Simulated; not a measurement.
## Relaxation of the atoms of TiRu (Pm-3m, 2 atoms in the cell) at several settings

```
CELL_PARAMETERS angstrom
      3.07000     0.00000     0.00000
      0.00000     3.07000     0.00000
      0.00000     0.00000     3.07000
ATOMIC_POSITIONS crystal
  Ti 0.50000 0.50000 0.50000
  Ru 0.00000 0.00000 0.00000
```

Base: PBEsol, default PAW files made with PBE. Its settings: basis.ecutwfc = 420 eV; kpoints.mp_grid.grid = 14 14 14; hamiltonian.xc = pbesol; hamiltonian.pseudopotentials = {kind: paw} (the program's default PAW files); scf.occupations.method = fermi_dirac; scf.occupations.width = 0.05 eV. Starting volume 14.47 Å³ per atom.

Each line gives the change from the base single point and the result:

- atoms moved at random; relax: default → atoms; relax.f_tol: default → 0.03 eV/Å: pressure -5.26 GPa; largest force (vector length) 0.003 eV/Å; relaxation steps 4; free energy against the base single point 0.0 meV/atom.
- atoms moved at random; scf.convergence.dr2_threshold: default (1e-07 eV) → 0.001 eV; relax: default → atoms; relax.f_tol: default → 0.03 eV/Å: pressure -5.26 GPa; largest force (vector length) 0.003 eV/Å; relaxation steps 3; free energy against the base single point 0.0 meV/atom.
- atoms moved at random; relax: default → atoms; relax.f_tol: default → 0.1 eV/Å: pressure -5.26 GPa; largest force (vector length) 0.003 eV/Å; relaxation steps 3; free energy against the base single point 0.0 meV/atom.

The starting cell comes from a database of published, mostly measured structures (it also holds non-ambient and calculated ones), without a prior relaxation at this level. Spin polarisation is off. The program's pressure includes its estimate of the finite-basis (Pulay) stress.

Keys are those of the program.
